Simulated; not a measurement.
We look at the formation energy of BeSnN2 (Pna2₁) from the elements. Reaction: Sn (white tin) + Be (hcp) + N2 (gas) → BeSnN2 (Pna2₁). The sign is products less reactants. The value is per atom of the solid.

BeSnN2 (Pna2₁), 16 atoms in the cell; this is a structure built by hand that this text hasn't matched to a measured one, k-point mesh 8×8×6 on the run's own vectors.
```
BeSnN2
1.0
    0.00000     0.00000     5.14282
    5.53415     0.00000     0.00000
    0.00000     6.28077     0.00000
Sn Be N
4 4 8
Direct
  0.99675   0.60330   0.87768
  0.49675   0.39670   0.12232
  0.49675   0.89670   0.37768
  0.99675   0.10330   0.62232
  0.99947   0.07490   0.12448
  0.49947   0.92510   0.87552
  0.49947   0.42510   0.62448
  0.99947   0.57490   0.37552
  0.40481   0.60431   0.85136
  0.90481   0.39569   0.14864
  0.90481   0.89569   0.35136
  0.40481   0.10431   0.64864
  0.34498   0.55206   0.39989
  0.84498   0.44794   0.60011
  0.84498   0.94794   0.89989
  0.34498   0.05206   0.10011
```

Sn (white tin, I4₁/amd), 2 atoms in the cell, k-point mesh 22×22×22 on the run's own vectors. Conventional cell: a = 5.946 Å, b = 5.946 Å, c = 3.217 Å, α = 90.00°, β = 90.00°, γ = 90.00°.

Be (hcp, P6₃/mmc), 2 atoms in the cell, k-point mesh 30×30×16 on the run's own vectors. Conventional cell: a = b = 2.2641 Å, c = 3.5626 Å, α = β = 90.00°, γ = 120.00°.

An isolated N2 molecule (singlet) in a box of 11 × 11 × 13 Å.

Computed with an electronic-structure code (plane waves, PAW), its PAW set soft_1, cutoff 420 eV, 500 eV for r2SCAN. The structures are at rest with PBE; other levels are single points on them. HSE06 runs on coarser k-point meshes, mended by the PBE difference between the two meshes. Some cells are metallic or hold partly filled levels, where a hybrid on a coarse mesh is less sure. Neutral cells; Fermi-Dirac smearing of at most 0.10 eV in the solids, energies taken to zero width. The lattices are those relaxed with PBE, so at other levels the solids can be strained, which adds to the spread. A dispersion term (D3(BJ), or D4 for r2SCAN) was computed beside these levels and is taken off wherever the name lacks it. No zero-point or thermal terms. No structure search was made; lower ones may exist. Spin-orbit coupling is left out.

**Question.** Give the value at the level r2SCAN.

**Answer.** -0.48 eV/atom, for Sn (white tin) + Be (hcp) + N2 (gas) → BeSnN2 (Pna2₁).

**Question.** Give the value at the level HSE06 and say how far it lies from r2SCAN.

**Answer.** 
```csv
Functional,value (eV/atom),less r2SCAN
HSE06,-0.37,0.11
```

These two levels lie 0.11 eV/atom apart, from r2SCAN (-0.48) to HSE06 (-0.37).

The program is an electronic-structure code.
